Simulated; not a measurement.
Input:

End structure of a 2x2 cell of the 1x1 (0001) surface of WC-type WN (cut with top plane W), relaxed from a rattled start:

```xyz
28
Lattice="5.7361 0.0000 0.0000 -2.8680 4.9676 0.0000 0.0000 0.0000 28.0000" Properties=species:S:1:pos:R:3 pbc="T T T"
W      0.0000     0.0000     9.7136
W     -1.4340     2.4838     9.7136
W      2.8680     0.0000     9.7136
W      1.4340     2.4838     9.7136
N      0.0000     1.6559    11.1256
N     -1.4340     4.1397    11.1256
N      2.8680     1.6559    11.1256
N      1.4340     4.1397    11.1256
W      0.0000     0.0000    12.5511
W     -1.4340     2.4838    12.5511
W      2.8680     0.0000    12.5511
W      1.4340     2.4838    12.5511
N      0.0001     1.6560    14.0002
N     -1.4339     4.1398    14.0000
N      2.8681     1.6560    13.9999
N      1.4342     4.1398    14.0001
W      0.0003     0.0002    15.4491
W     -1.4340     2.4840    15.4490
W      2.8684     0.0001    15.4491
W      1.4341     2.4839    15.4490
N      0.0001     1.6559    16.8747
N     -1.4340     4.1397    16.8745
N      2.8681     1.6560    16.8742
N      1.4341     4.1398    16.8746
W      0.0000     0.0000    18.2865
W     -1.4339     2.4837    18.2866
W      2.8680    -0.0001    18.2866
W      1.4340     2.4838    18.2866
```

Slab: 28 atoms, 8.6 Å thick at the start (thin: gaps and levels are the slab's own); k 6x6x1, smearing 0.1 eV, dipole-corrected; 12 atoms held, the rest relaxed; no spin, no spin-orbit, no U.

**Question.** What work function of the top face does PBE give?

**Answer.** 5.18 eV
